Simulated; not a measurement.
Cell and atoms of molten germanium selenide (Ge$_{12}$Se$_{48}$): The frame is taken from the liquid, at a set temperature of 1300 K (the stretch ran at a mean of 1289 K), run with the CHGNet potential and a short-range wall. The volume is set by the preparation, not predicted. It is a model cell: composition and starting density were chosen by hand, and all elements were melted together. Levels lie close to the Fermi energy in this frame, and no moments were tried. The stretch lasted under a few ps.

```
CELL_PARAMETERS angstrom
     11.81158     0.00000     0.00000
      0.00000    11.81158     0.00000
      0.00000     0.00000    11.81158
ATOMIC_POSITIONS crystal
  Ge 0.97243 0.18057 0.75159
  Ge 0.60096 0.44970 0.65758
  Ge 0.43241 0.28672 0.22493
  Ge 0.40452 0.69272 0.59924
  Ge 0.85431 0.67624 0.58915
  Ge 0.28085 0.16862 0.71694
  Ge 0.80812 0.21283 0.46442
  Ge 0.03150 0.21287 0.21288
  Ge 0.10021 0.84403 0.48246
  Ge 0.51525 0.13209 0.03383
  Ge 0.43738 0.72500 0.04351
  Ge 0.83202 0.83258 0.15066
  Se 0.88873 0.04219 0.32596
  Se 0.56135 0.85825 0.50740
  Se 0.22088 0.13674 0.23760
  Se 0.37622 0.30624 0.98249
  Se 0.48567 0.52481 0.05397
  Se 0.68455 0.20627 0.69703
  Se 0.20101 0.79464 0.22189
  Se 0.94263 0.97901 0.03720
  Se 0.27754 0.55057 0.88106
  Se 0.10701 0.80448 0.04354
  Se 0.21114 0.73701 0.67599
  Se 0.04909 0.49062 0.29348
  Se 0.59927 0.65786 0.55276
  Se 0.31840 0.23934 0.55231
  Se 0.93824 0.26698 0.00190
  Se 0.69735 0.25459 0.28799
  Se 0.35519 0.88542 0.14298
  Se 0.08663 0.04079 0.55482
  Se 0.36913 0.51588 0.49314
  Se 0.81644 0.29968 0.82062
  Se 0.45052 0.32390 0.71876
  Se 0.36235 0.90785 0.48652
  Se 0.11904 0.30953 0.73854
  Se 0.12949 0.61830 0.51910
  Se 0.77363 0.64256 0.29731
  Se 0.26001 0.13950 0.92732
  Se 0.10877 0.50194 0.93435
  Se 0.49324 0.75540 0.82675
  Se 0.53670 0.97224 0.89684
  Se 0.59388 0.49785 0.85370
  Se 0.86733 0.06172 0.59740
  Se 0.77184 0.83983 0.42188
  Se 0.78477 0.82264 0.74696
  Se 0.97090 0.74080 0.77818
  Se 0.99060 0.33009 0.40898
  Se 0.86889 0.65129 0.04959
  Se 0.38800 0.56203 0.31463
  Se 0.96057 0.98386 0.82501
  Se 0.57621 0.06216 0.20982
  Se 0.65097 0.85246 0.18973
  Se 0.75136 0.13929 0.98238
  Se 0.21932 0.33672 0.24341
  Se 0.56626 0.41867 0.28615
  Se 0.85112 0.49551 0.17270
  Se 0.96908 0.53591 0.77078
  Se 0.81225 0.47061 0.53566
  Se 0.58559 0.21443 0.47951
  Se 0.28978 0.76189 0.88001
```

Level of theory: PBE, scalar-relativistic without spin-orbit coupling, PAW (unnamed code default set, large-core Se) (plane waves to 420 eV). Sampling: one k-point at (1/4, 1/4, 1/4); Fermi-Dirac width 0.1 eV; no spin polarisation. One k-point is coarse where levels lie close to the Fermi energy, as here: forces can move by some tenths of an eV/Å on a denser mesh.

### Question
What static pressure (without the ions' kinetic part) does the frame have on this sampling and cutoff?

### Answer
2.64 GPa

### Question
Give the DFT forces beside those of the CHGNet potential, and the mean absolute difference of the components.

### Answer

| atom | Fx | Fy | Fz | Fx CHGNet | Fy CHGNet | Fz CHGNet |
|---|---|---|---|---|---|---|
| Ge1 | -0.30 | -0.57 | 0.15 | -0.55 | -0.65 | 0.33 |
| Ge2 | 1.07 | 0.22 | -0.96 | 0.78 | -0.04 | -0.31 |
| Ge3 | -0.78 | -0.90 | -0.59 | -0.58 | -0.71 | -0.48 |
| Ge4 | -0.65 | 0.87 | 0.27 | -0.54 | 1.28 | -0.29 |
| Ge5 | -0.26 | 0.63 | -0.79 | -0.23 | -0.08 | -0.13 |
| Ge6 | -1.42 | -1.22 | 2.55 | -0.88 | -1.72 | 2.85 |
| Ge7 | 0.19 | 0.11 | -0.26 | -0.10 | -0.13 | -0.05 |
| Ge8 | -1.29 | -0.67 | 0.37 | -0.95 | -0.41 | 0.27 |
| Ge9 | 0.51 | -0.18 | -0.16 | 0.56 | -0.20 | -0.08 |
| Ge10 | 0.54 | -0.24 | -1.50 | 0.19 | -0.18 | -1.34 |
| Ge11 | 0.76 | -0.01 | -0.51 | 0.44 | -0.24 | -0.36 |
| Ge12 | 2.52 | -0.58 | 0.38 | 2.57 | -0.29 | -0.42 |
| Se13 | 0.19 | 0.47 | -0.63 | 0.08 | 0.41 | -0.02 |
| Se14 | 1.10 | 0.89 | -0.06 | -0.22 | 0.42 | -0.04 |
| Se15 | 0.36 | -1.38 | -0.06 | 0.29 | -0.55 | 0.08 |
| Se16 | -0.13 | -0.86 | 0.39 | -0.07 | -1.21 | 0.45 |
| Se17 | 0.30 | 0.01 | 0.53 | 0.16 | 0.31 | -0.09 |
| Se18 | -0.32 | -0.48 | -0.67 | -0.41 | -0.01 | -0.25 |
| Se19 | -0.50 | -0.23 | -0.28 | -0.73 | -0.21 | 0.22 |
| Se20 | 0.10 | -0.21 | -0.19 | 0.09 | -0.01 | 0.04 |
| Se21 | 1.19 | -0.58 | -0.84 | 2.33 | 0.37 | -0.89 |
| Se22 | -0.77 | 0.15 | -0.01 | -0.17 | 0.05 | 0.36 |
| Se23 | -1.73 | -0.26 | -1.10 | -0.72 | -0.03 | -0.95 |
| Se24 | -0.29 | 0.55 | 0.61 | -0.65 | 0.02 | 0.05 |
| Se25 | 0.98 | -0.16 | -0.45 | 0.64 | -0.09 | -0.13 |
| Se26 | 1.45 | 1.15 | -2.97 | 0.86 | 1.16 | -2.84 |
| Se27 | -0.07 | -0.23 | 0.76 | -0.39 | -0.56 | 0.26 |
| Se28 | -0.31 | 0.14 | -0.68 | 0.04 | 0.09 | -0.08 |
| Se29 | 0.70 | 1.02 | 0.81 | 0.39 | 0.38 | 0.10 |
| Se30 | 0.13 | 0.08 | 0.32 | -0.13 | -0.09 | 0.02 |
| Se31 | -0.97 | -1.11 | 1.80 | -0.53 | -1.05 | 2.10 |
| Se32 | -0.25 | 0.49 | 0.03 | -0.17 | 0.22 | 0.12 |
| Se33 | -1.33 | -0.25 | 0.28 | -0.43 | -0.23 | 0.09 |
| Se34 | -0.53 | -0.79 | 0.05 | -0.01 | -1.04 | 0.44 |
| Se35 | 0.18 | 0.23 | -0.51 | 0.33 | 0.19 | -0.22 |
| Se36 | -0.14 | 0.12 | -0.15 | -0.05 | 0.64 | 0.15 |
| Se37 | -0.50 | 1.08 | 1.11 | 0.17 | -0.05 | -0.09 |
| Se38 | 0.68 | 0.36 | 0.67 | 0.52 | 0.52 | 0.07 |
| Se39 | -1.68 | -0.08 | 0.64 | -2.64 | -0.63 | 0.81 |
| Se40 | 0.27 | 0.19 | 0.00 | 0.12 | 0.22 | 0.20 |
| Se41 | 0.19 | 0.68 | 0.23 | -0.06 | 0.54 | 0.47 |
| Se42 | 0.12 | -0.23 | 0.18 | 0.12 | 0.15 | 0.20 |
| Se43 | 0.39 | 0.27 | 0.93 | 0.37 | -0.18 | -0.10 |
| Se44 | 0.37 | -0.46 | 0.54 | 0.59 | -0.02 | 0.02 |
| Se45 | -0.42 | -0.97 | -0.05 | 0.31 | -0.56 | -0.13 |
| Se46 | 0.37 | 0.07 | 0.24 | -0.35 | -0.32 | 0.00 |
| Se47 | 0.43 | 0.43 | -0.72 | 0.28 | 0.17 | -0.10 |
| Se48 | 0.12 | -0.83 | -1.20 | -0.08 | 0.23 | -0.27 |
| Se49 | 0.10 | 0.81 | -2.05 | 0.42 | 0.69 | -2.35 |
| Se50 | 0.22 | 0.54 | 0.76 | 0.31 | 0.55 | 0.33 |
| Se51 | 0.08 | -0.58 | 0.61 | -0.27 | -0.16 | 0.38 |
| Se52 | -3.24 | -0.02 | 0.17 | -2.47 | 0.10 | 0.28 |
| Se53 | 0.11 | 0.04 | 0.33 | 0.21 | 0.41 | 0.22 |
| Se54 | 0.63 | 0.59 | 0.00 | 0.35 | 0.56 | -0.10 |
| Se55 | 0.62 | 1.29 | 0.13 | 0.21 | 0.88 | 0.37 |
| Se56 | 0.20 | 0.41 | -0.36 | 0.19 | 0.08 | 0.51 |
| Se57 | 0.11 | -0.40 | 0.31 | -0.05 | 0.42 | 0.01 |
| Se58 | -0.22 | 0.20 | 0.34 | -0.15 | 0.22 | 0.33 |
| Se59 | 0.51 | -0.29 | -0.01 | 0.59 | -0.15 | -0.28 |
| Se60 | 0.31 | 0.67 | 1.25 | 0.04 | 0.51 | 0.27 |
(forces in eV/Å)
Mean absolute difference 0.331 eV/Å against an r.m.s. DFT component of 0.77 eV/Å.
